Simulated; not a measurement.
## CdIn2Te4, response to strain

Base system: CdIn2Te4 (space group I-4, No. 82).

```
CdIn2Te4
1.0
   -3.11691     3.11691     6.20999
    3.11691    -3.11691     6.20999
    3.11691     3.11691    -6.20999
Cd In Te
1 2 4
Direct
  0.00000   0.00000   0.00000
  0.50000   0.50000   0.00000
  0.75000   0.25000   0.50000
  0.36157   0.41904   0.50245
  0.58096   0.08341   0.94253
  0.91659   0.85912   0.49755
  0.14088   0.63843   0.05747
```

Strains are applied to the cell and any free atomic positions relax.

The values are results of PBEsol, PAW, 420 eV (no spin-orbit coupling), not measurements.

Notes on the quantities. pressure: mean of the normal stresses, compression positive.

```json
[
 {"isotropic strain (%)": "-3", "pressure (GPa)": "3.2"},
 {"isotropic strain (%)": "-2.25", "pressure (GPa)": "2.2"},
 {"isotropic strain (%)": "-1.5", "pressure (GPa)": "1.4"},
 {"isotropic strain (%)": "-0.75", "pressure (GPa)": "?"},
 {"isotropic strain (%)": "0", "pressure (GPa)": "0.0"}
]
```

Question: Fit P = P₀ − Bδ + Cδ² with δ = (1 + ε)³ − 1 to the rows shown and predict the withheld row.

Answer: Least squares on the printed values gives P₀ = 0.0 GPa, B = 25.3 GPa (at held cell shape), C = 127 GPa (largest residual 0.0 GPa); this predicts 0.6 GPa, and the run gives 0.6 GPa, in agreement.

Whether these cells are dynamically stable was not tested.
